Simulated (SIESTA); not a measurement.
**SIESTA run on a (001) slab of Al2Cu (cut from a parent of space group no. 140; 24 atoms in the cell): self-consistent single point**

Level of theory: GGA PBE, numerical atomic orbitals DZP, PseudoDojo PBE standard norm-conserving potentials (rewritten from UPF to PSML) in SIESTA 5.4.2.

Input as run:

```
# files in the folder: Al.psml Cu.psml (PseudoDojo PBE standard)
SystemName  Al2Cu
SystemLabel siesta

NumberOfAtoms                24
NumberOfSpecies              2
%block ChemicalSpeciesLabel
  1 13 Al
  2 29 Cu
%endblock ChemicalSpeciesLabel
LatticeConstant              1.0 Ang
%block LatticeVectors
     6.059577000    0.000000000    0.000000000
     0.000000000    6.059577000    0.000000000
     0.000000000    0.000000000   22.374600000
%endblock LatticeVectors
AtomicCoordinatesFormat      Ang
%block AtomicCoordinatesAndAtomicSpecies
     0.961109508    2.068678992   10.589092694  1
     5.098467492    3.990898008   10.589092694  1
     0.961109508    3.990898008    8.196397720  1
     5.098467492    2.068678992    8.196397720  1
     3.990898008    5.098467492    8.196397720  1
     2.068678992    0.961109508    8.196397720  1
     3.990898008    0.961109508   10.589092694  1
     2.068678992    5.098467492   10.589092694  1
     0.961109508    2.068678992   15.374594517  1
     5.098467492    3.990898008   15.374594517  1
     0.961109508    3.990898008   12.981810044  1
     5.098467492    2.068678992   12.981810044  1
     3.990898008    5.098467492   12.981810044  1
     2.068678992    0.961109508   12.981810044  1
     3.990898008    0.961109508   15.374594517  1
     2.068678992    5.098467492   15.374594517  1
     0.000000000    0.000000000    9.392700458  2
     0.000000000    0.000000000    7.000005483  2
     3.029788500    3.029788500    7.000005483  2
     3.029788500    3.029788500    9.392700458  2
     0.000000000    0.000000000   14.178202280  2
     0.000000000    0.000000000   11.785507306  2
     3.029788500    3.029788500   11.785507306  2
     3.029788500    3.029788500   14.178202280  2
%endblock AtomicCoordinatesAndAtomicSpecies

XC.functional                GGA
XC.authors                   PBE
PAO.BasisSize                DZP
PAO.EnergyShift              0.005 Ry
MeshCutoff                   350 Ry
%block kgrid.MonkhorstPack
    7   0   0  0.0
    0   7   0  0.0
    0   0   1  0.0
%endblock kgrid.MonkhorstPack
OccupationFunction           MP
OccupationMPOrder            0
ElectronicTemperature        1578.21 K
Slab.DipoleCorrection        vacuum

MaxSCFIterations             150
SCF.Mixer.Method             Broyden
SCF.Mixer.Weight             0.2
SCF.Mixer.History            8
SCF.DM.Tolerance             1.0E-04
Diag.ParallelOverK           true
WriteForces                  true
Charge.Mulliken              end
```

Log, with long lists cut:

```
reinit: Reading from file input.fdf

reinit: System Name: Al2Cu
reinit: System Label: siesta

coor:   Atomic-coordinates input format  =     Cartesian coordinates
coor:                                          (in Angstroms)

siesta: Atomic coordinates (Bohr) and species
siesta:      1.81623   3.90924  20.01049  1        1
siesta:      9.63471   7.54170  20.01049  1        2
siesta:      1.81623   7.54170  15.48895  1        3
siesta:      9.63471   3.90924  15.48895  1        4
siesta:      7.54170   9.63471  15.48895  1        5
siesta:      3.90924   1.81623  15.48895  1        6
siesta:      7.54170   1.81623  20.01049  1        7
siesta:      3.90924   9.63471  20.01049  1        8
siesta:      1.81623   3.90924  29.05377  1        9
siesta:      9.63471   7.54170  29.05377  1       10
siesta:      1.81623   7.54170  24.53207  1       11
siesta:      9.63471   3.90924  24.53207  1       12
siesta:      7.54170   9.63471  24.53207  1       13
siesta:      3.90924   1.81623  24.53207  1       14
siesta:      7.54170   1.81623  29.05377  1       15
siesta:      3.90924   9.63471  29.05377  1       16
siesta:      0.00000   0.00000  17.74963  2       17
siesta:      0.00000   0.00000  13.22809  2       18
siesta:      5.72547   5.72547  13.22809  2       19
siesta:      5.72547   5.72547  17.74963  2       20
siesta:      0.00000   0.00000  26.79292  2       21
siesta:      0.00000   0.00000  22.27138  2       22
siesta:      5.72547   5.72547  22.27138  2       23
siesta:      5.72547   5.72547  26.79292  2       24

siesta: System type = slab

initatomlists: Number of atoms, orbitals, and projectors:     24   360   432

siesta: ******************** Simulation parameters ****************************
redata: Spin configuration                          = none
redata: Time-Reversal Symmetry                      = T
redata: Number of Atomic Species                    =        2
   [... lines left out ...]

outcell: Unit cell vectors (Ang):
        6.059577    0.000000    0.000000
        0.000000    6.059577    0.000000
        0.000000    0.000000   22.374600

outcell: Cell vector modules (Ang)   :    6.059577    6.059577   22.374600
outcell: Cell angles (23,13,12) (deg):     90.0000     90.0000     90.0000
outcell: Cell volume (Ang**3)        :    821.5612
new_DM -- step:     1
Initializing Density Matrix...

Attempting to read DM from file... Failed...
DM filled with atomic data:

InitMesh: MESH = 72 x 72 x 256 = 1327104
InitMesh: Mesh cutoff (required, used) =   350.000   361.802 Ry

dipole: A dipole layer will be introduced in the vacuum
dipole: region to compensate the vacuum field
dipole: Dipole direction     0.000000     0.000000    -1.000000
dipole: Field tolerance [eV/Ang/e]     0.000100
dipole: Vacuum plane point automatically determined

Dipole moment in unit cell =       0.0000       0.0000      -0.0000 D
Electric field for dipole correction =    -0.000000    -0.000000     0.000000 eV/Ang/e

stepf: Methfessel-Paxton step function
       Using Hermite-Gauss polynomials of order  0
Dipole moment in unit cell =       0.0000       0.0000    -277.6215 D
Electric field for dipole correction =    -0.000000    -0.000000    12.730449 eV/Ang/e
        iscf     Eharris(eV)        E_KS(eV)     FreeEng(eV)     dDmax    Ef(eV) dHmax(eV)
   scf:    1   -35137.126910   -39956.991473   -39957.210655  1.515731 -0.852923242.851382
Dipole moment in unit cell =      -0.0000      -0.0000    1645.2626 D
Electric field for dipole correction =     0.000000     0.000000   -75.444208 eV/Ang/e
   scf:    2    72543.754556    -6770.500614    -6770.528250118.894417-13.332999890.902839
Dipole moment in unit cell =      -0.0000      -0.0000     239.8042 D
Electric field for dipole correction =     0.000000     0.000000   -10.996324 eV/Ang/e
   scf:    3   -48218.792261   -41388.316410   -41388.380092119.142328 -7.651462149.183935
Dipole moment in unit cell =      -0.0000      -0.0000     132.5346 D
Electric field for dipole correction =     0.000000     0.000000    -6.077431 eV/Ang/e
   scf:    4   -42326.303627   -42015.264104   -42015.355754  1.508949 -4.931755 94.325927
Dipole moment in unit cell =      -0.0000      -0.0000      22.5104 D
   [... lines left out ...]
Dipole moment in unit cell =      -0.0000      -0.0000       0.1013 D
Electric field for dipole correction =     0.000000     0.000000    -0.004646 eV/Ang/e
   scf:   15   -42275.378370   -42275.378579   -42275.461160  0.001327 -4.052667  0.077691
Dipole moment in unit cell =      -0.0000      -0.0000       0.0203 D
Electric field for dipole correction =     0.000000     0.000000    -0.000933 eV/Ang/e
   scf:   16   -42275.378754   -42275.378720   -42275.461305  0.000576 -4.053219  0.006423
Dipole moment in unit cell =      -0.0000      -0.0000       0.0096 D
Electric field for dipole correction =     0.000000     0.000000    -0.000438 eV/Ang/e
   scf:   17   -42275.378723   -42275.378723   -42275.461309  0.000318 -4.054514  0.002588
Dipole moment in unit cell =      -0.0000      -0.0000       0.0131 D
Electric field for dipole correction =     0.000000     0.000000    -0.000598 eV/Ang/e
   scf:   18   -42275.378716   -42275.378719   -42275.461309  0.000034 -4.054699  0.000806
SCF Convergence by DM+H criterion
max |DM_out - DM_in|         :     0.0000337747
max |H_out - H_in|      (eV) :     0.0008059620
SCF cycle converged after 18 iterations

Using DM_out to compute the final energy and forces
Dipole moment in unit cell =      -0.0000      -0.0000       0.0131 D
Electric field for dipole correction =     0.000000     0.000000    -0.000598 eV/Ang/e

siesta: E_KS(eV) =           -42275.3787

siesta: E_KS - E_eggbox =    -42275.3787

siesta: Atomic forces (eV/Ang):
     1   -0.066588    0.066588   -0.004738
     2    0.066588   -0.066588   -0.004738
     3   -0.014154   -0.014154   -0.166146
   [... 21 lines left out ...]
   Tot    0.000000    0.000000    0.002108
   Max    0.933262
   Res    0.182985    sqrt( Sum f_i^2 / 3N )
   Max    0.933262    constrained

Stress tensor Voigt[x,y,z,yz,xz,xy] (kbar):        5.94        5.94       -3.05        0.00        0.00        0.00
(Free)E + p*V (eV/cell)   -42276.9707
Target enthalpy (eV/cell)   -42275.4613

siesta: Program's energy decomposition (eV):
siesta: Ebs     =     -6602.467149
siesta: Eions   =     52951.394448
siesta: Ena     =      3707.549328
siesta: Ekin    =     19217.502093
siesta: Enl     =     -7059.331386
siesta: Eso     =         0.000000
siesta: Edftu   =         0.000000
siesta: DEna    =       322.922565
siesta: DUscf   =        18.577431
siesta: DUext   =         0.000001
siesta: Ex      =     -5210.903107
siesta: Ec      =      -320.301195
siesta: Exc     =     -5531.204303
siesta: Eharris =    -42275.378716
siesta: Etot    =    -42275.378719
siesta: FreeEng =    -42275.461309

siesta: Atomic forces (eV/Ang):
siesta:      1   -0.066588    0.066588   -0.004738
siesta:      2    0.066588   -0.066588   -0.004738
siesta:      3   -0.014154   -0.014154   -0.166146
siesta:      4    0.014154    0.014154   -0.166146
siesta:      5   -0.014154    0.014154   -0.166146
siesta:      6    0.014154   -0.014154   -0.166146
siesta:      7   -0.066588   -0.066588   -0.004738
siesta:      8    0.066588    0.066588   -0.004738
siesta:      9   -0.064251    0.064251   -0.307111
siesta:     10    0.064251   -0.064251   -0.307111
   [... lines left out ...]
siesta: Cell volume =        821.561155 Ang**3
siesta:          -2.94348091         -4.66387734  kBar
   [... lines left out ...]
              0.537   1.724   1.754   1.785   1.754   1.742   0.161   0.153

              0.114   0.153   0.158
  24 18.836   1.940  -0.557   0.402   2.003   2.000   2.003   0.529   0.493
              0.529   1.726   1.730   1.757   1.730   1.745   0.159   0.169

              0.151   0.169   0.158

mulliken: Qtot =      200.000

Mulliken Atomic Populations:
Atom #   charge [q] valence [e]  Species
     1     0.151781    2.848219  Al
     2     0.151781    2.848219  Al
     3    -0.275801    3.275801  Al
     4    -0.275801    3.275801  Al
     5    -0.275801    3.275801  Al
     6    -0.275801    3.275801  Al
     7     0.151781    2.848219  Al
     8     0.151781    2.848219  Al
     9    -0.165086    3.165086  Al
    10    -0.165086    3.165086  Al
    11     0.071850    2.928150  Al
    12     0.071850    2.928150  Al
    13     0.071850    2.928150  Al
    14     0.071850    2.928150  Al
    15    -0.165086    3.165086  Al
    16    -0.165086    3.165086  Al
    17    -0.065797   19.065797  Cu
    18     0.319232   18.680768  Cu
    19     0.319232   18.680768  Cu
    20    -0.065797   19.065797  Cu
    21     0.164219   18.835781  Cu
    22     0.016857   18.983143  Cu
    23     0.016857   18.983143  Cu
    24     0.164219   18.835781  Cu
 Total    -0.000000

siesta: Electric dipole (a.u.)  =   -0.000000   -0.000000    0.005135
siesta: Electric dipole (Debye) =   -0.000000   -0.000000    0.013051
```

The run converged in 18 iterations.

The starting cell comes from a database of computed structures (which also holds hypothetical and non-ambient phases and stackings), without a prior relaxation at this level. The slab is cut from that crystal, and its faces are unrelaxed. Its lattice was rescaled in the plane by a random factor within 2.5 % of one. Spin polarisation is off. Values carry the incompleteness of an atom-centred basis.

Cost on one core of a shared machine: roughly 7 min.
